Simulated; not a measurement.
A structure of GaSe on SnS2 (SnS2 octahedral (1T); facing atoms over hollows or bridges; layers strained to one cell) off equilibrium:

```xyz
7
Lattice="3.6643 0.0000 0.0000 -1.8321 3.1734 0.0000 0.0000 0.0000 28.8600" Properties=species:S:1:pos:R:3 pbc="T T T"
S      1.8321     1.0578     9.0000
Sn     0.0000     0.0000    10.4800
S      0.0000     2.1156    11.9600
Se     1.8321     1.0578    15.0600
Ga     0.0000     0.0000    16.2300
Ga     0.0000     0.0000    18.6900
Se     1.8321     1.0578    19.8600
```

Computed with PBE (plane waves to 420 eV, PAW). Spin–orbit coupling is left out. Its k-point mesh 9×9×1, Fermi–Dirac width 0.01 eV. A dipole correction is on.

What forces act on the atoms (eV/Å, in the order given)?


```json
[
 {"atom": "S1", "Fx": "0.000", "Fy": "0.000", "Fz": "-0.125"},
 {"atom": "Sn2", "Fx": "0.000", "Fy": "0.000", "Fz": "-0.054"},
 {"atom": "S3", "Fx": "0.000", "Fy": "0.000", "Fz": "0.039"},
 {"atom": "Se4", "Fx": "0.000", "Fy": "0.000", "Fz": "-0.496"},
 {"atom": "Ga5", "Fx": "0.000", "Fy": "0.000", "Fz": "0.589"},
 {"atom": "Ga6", "Fx": "0.000", "Fy": "0.000", "Fz": "-0.576"},
 {"atom": "Se7", "Fx": "0.000", "Fy": "0.000", "Fz": "0.621"}
]
```
